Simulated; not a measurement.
**Input and output of a self-consistent single point for Hf (P-3m1, 2 atoms in the cell) (unnamed code)**

Computed with PBE (plane waves, PAW; the unnamed code).

The input file:

Unnamed-code input:
```yaml
# Hf
crystal:
  lattice:
    - [1.602975, -2.776434, 0.000000]
    - [1.602975, 2.776434, 0.000000]
    - [0.000000, 0.000000, 5.075250]
  atoms:
    - { symbol: Hf, position_ang: [1.602975, 0.925480, 1.318814] }
    - { symbol: Hf, position_ang: [1.602975, -0.925480, 3.806437] }
basis:
  ecutwfc: 420.0
kpoints:
  mp_grid: { grid: [12, 12, 7] }
hamiltonian:
  xc: pbe
  pseudopotentials: { kind: paw }
scf:
  occupations: { method: fermi_dirac, width: 0.1 }
output:
  forces: true
  eigenvalues: true
  stress: true
```

Output, abridged:

```
WARN the atoms were moved onto the symmetric positions of the space group found under crystal.symmetry.tolerance 1.0e-5 (fractional …
WARN dft: RAYON_NUM_THREADS=1 ignored (pool sized by the plan → 1); use --threads N
Pseudopotentials: kind: paw
Pseudopotential: Hf, paw, valence charge 26
Crystal: 2 atoms, lattice volume = 45.175 Å³
Basis set: ecut = 420 eV, 881 PW (Γ), exchange–correlation on 48×48×72 points (8 copies of the dense FFT grid, shifted against one another)
Bands: 32, of which v1, the nominal top of the filled ones, is band 26 counted from 1 (25 counted from 0)
Symmetry: 12 space group operations
Space group: P-3m1 (ITA 164), of the structure as read, at distance tolerance 3.6e-5 Å
k-points: 112 of 1008
Initial density: superposition of atomic densities (neutral atoms: chi_scale 0, normalization atom), corrected by the library's trained network
Initial wavefunctions: pseudopotential atomic-orbital guess
Eigensolver: davidson
Functional: x = pbe(κ = 0.804, μ = 0.2195149727645171), c = pbe(β = 0.06672455060314922)
SCF iter   1: F=—  HF=-31442.745930 eV  |F-HF|=—  |Δ(HF+E_count)|=         —  Δρ=2.97e-3  dr2=2.54e-3  ethr=1.77e-3  ⟨swp⟩=4.5  Hψ=11806  notcnv=0
all-band conjugate gradients solve this SCF's bands
preconditioner: auto → Kerker (q_TF=auto, 2.793 Å⁻¹)
SCF iter   2: F=—  HF=-31442.746220 eV  |F-HF|=—  |Δ(HF+E_count)|=   2.90e-4  Δρ=1.87e-3  dr2=1.13e-3  ethr=4.88e-6  ⟨swp⟩=2.1  Hψ=5302  notcnv=0
SCF iter   3: F=—  HF=-31442.746383 eV  |F-HF|=—  |Δ(HF+E_count)|=   1.63e-4  Δρ=2.98e-4  dr2=3.87e-5  ethr=2.17e-6  ⟨swp⟩=2.5  Hψ=5380  notcnv=0
SCF iter   4: F=—  HF=-31442.746372 eV  |F-HF|=—  |Δ(HF+E_count)|=   1.08e-5  Δρ=1.63e-4  dr2=7.38e-6  ethr=7.44e-8  ⟨swp⟩=2.1  Hψ=6567  notcnv=0
SCF iter   5: F=—  HF=-31442.746370 eV  |F-HF|=—  |Δ(HF+E_count)|=   2.86e-6  Δρ=5.94e-5  dr2=1.02e-6  ethr=1.42e-8  ⟨swp⟩=2.0  Hψ=5631  notcnv=0
SCF iter   6: F=-31442.746370 eV  HF=-31442.746370 eV  |F-HF|=1.10e-8  |Δ(HF+E_count)|=   4.16e-7  Δρ=1.52e-5  dr2=8.56e-8  ethr=1.92e-10  ⟨swp⟩=4.9  Hψ=18979  notcnv=0
SCF 1 converged in 6 iterations: F = -31442.746370 eV  dr2 = 8.56e-8
SCF converged after 6 iterations
Free energy (F): -31442.746370 eV
Harris-Foulkes:  -31442.746370 eV  (|F-HF|=1.10e-8)
Internal energy: -31442.690692 eV  (E = F + TS)
E sigma→0 (E₀):  -31442.718531 eV
Entropy (-TS):   -0.055678 eV (-27.839 meV/atom)
Fermi energy:    19.683213 eV
--- Per-component energies (eV) ---
  E_band       = 60.710473
  E_kinetic    = 847.848819
  E_local      = -10199.883253  (includes V_loc(G=0)·N_el)
  E_nonlocal   = -2488.750685
  E_hartree    = 4794.816842
  E_xc         = -600.088300
  E_vxc        = -532.199245  (∫ρ·V_xc dr)
  E_paw        = -13855.511544  (= ΣΔE_a)
  E_vpaw       = 2844.069709  (= ΣTr[D̂ρ^β])
  E_aug_tail   = -0.000002  (compensation charges beyond the density's cutoff)
  E_ewald      = -9941.122569
  E_smearing   = -0.055678  (= −TS)
  E_closure    = -0.000000  (closes the sum)
  Σ components = -31442.746370   (vs F -31442.746370, Δ=0.00e0)
--- Forces (eV/Å), atoms counted from 1 ---
  atom   1  Hf    -0.00000000    -0.00000000    -0.17411319
  atom   2  Hf     0.00000000     0.00000000     0.17411319
  max |Σ_I F_I| component: 1.85e-17 eV/Å
--- Stress (GPa, compression-positive) ---
       -0.138519       0.000000       0.000000
        0.000000      -0.138519       0.000000
        0.000000       0.000000       0.040036
  P = ⅓ Tr σ = -0.0790 GPa (-0.790 kbar)
  The stress holds the Pulay correction. Without it, at fixed plane waves, as pw.x and ABINIT print it: P = -0.1234 GPa
--- Band table (eV; the first three rows and the last of 112) ---
  k-point 0: bands = ["-42.2386", "-42.1695", "-11.3629", "-10.6460", "-10.6460", "-10.5202", "-10.5202", "-10.5175", "7.7936", "7.8250", "7.8264", "7.8264", "7.8274", "7.8274", "7.8321", "7.8397", "7.8397", "7.8474", "7.8659", "7.8659", "7.9044", [...]
  k-point 1: bands = ["-42.2353", "-42.1729", "-11.3241", "-10.6400", "-10.6400", "-10.5617", "-10.5263", "-10.5263", "7.7942", "7.8169", "7.8169", "7.8261", "7.8291", "7.8319", "7.8319", "7.8419", "7.8419", "7.8483", "7.8690", "7.8690", "7.9046", [...]
  k-point 2: bands = ["-42.2262", "-42.1821", "-11.2145", "-10.6835", "-10.6233", "-10.6233", "-10.5433", "-10.5433", "7.7965", "7.8109", "7.8109", "7.8189", "7.8227", "7.8227", "7.8333", "7.8483", "7.8542", "7.8542", "7.8727", "7.8727", "7.9051", [...]
  k-point 111: bands = ["-42.1653", "-42.1653", "-11.1619", "-11.1619", "-10.9995", "-10.9277", "-10.6571", "-10.6571", "7.8185", "7.8261", "7.8261", "7.8294", "7.8357", "7.8357", "7.8392", "7.8452", "7.8452", "7.8487", "7.8487", "7.8490", "7.8869", [...]
```

The run converged in 6 iterations.

The starting cell has typed, rounded lattice constants, without a prior relaxation at this level. Its lattice was rescaled by up to half a per cent. One atom was moved a little off its site on purpose. Spin-orbit coupling is off. The unnamed code's pressure includes its estimate of the finite-basis (Pulay) stress.
